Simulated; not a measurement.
# BeS: uniaxial strain ε_zz = −1.50 %

Base system: BeS in the zinc blende structure (space group F-43m, No. 216; a = 4.7964 Å). Axes: x, y, z lie along the cube axes.

One thing is altered: uniaxial strain ε_zz = −1.50 %, all other strain components held at zero, atoms relaxed at fixed cell.

Calculations: LDA/PAW, without spin-orbit coupling. Γ-centred 12×12×12 mesh, Fermi–Dirac width 0.05 eV.

The space group changes from F-43m (No. 216) to I-4m2 (No. 119) and the shortest interatomic distance drops by 0.010 Å to 2.067 Å. The energy grows by 1.6 meV/atom and the pressure (mean of the normal stresses, compression positive) goes from zero to 1.58 GPa. The band gap falls by 0.17 eV to 2.65 eV and the gap character is indirect, Γ → M. The smallest direct gap falls by 0.063 eV (5.49 eV → 5.42 eV) and the electron mass becomes 0.77 mₑ along k, 0.28 mₑ across (at M) (base: 0.80 mₑ along k, 0.28 mₑ across (at X)). The hole mass is 0.34 mₑ along z, 0.51 mₑ across (at Γ) and the valence-band top at Γ (three highest levels, from the VBM) becomes 0.00, -0.08, -0.08 eV (base: 0.00, 0.00, 0.00 eV). The stress (xx, yy, zz, yz, xz, xy; compression positive) is (1.09, 1.09, 2.56, 0.00, 0.00, 0.00) GPa.

Masses are band curvatures over ±0.01 Å⁻¹ around the edge. Along k means along the line from Γ to the band edge. Stability against distortions was not tested. k-point labels follow each cell's own Brillouin zone.
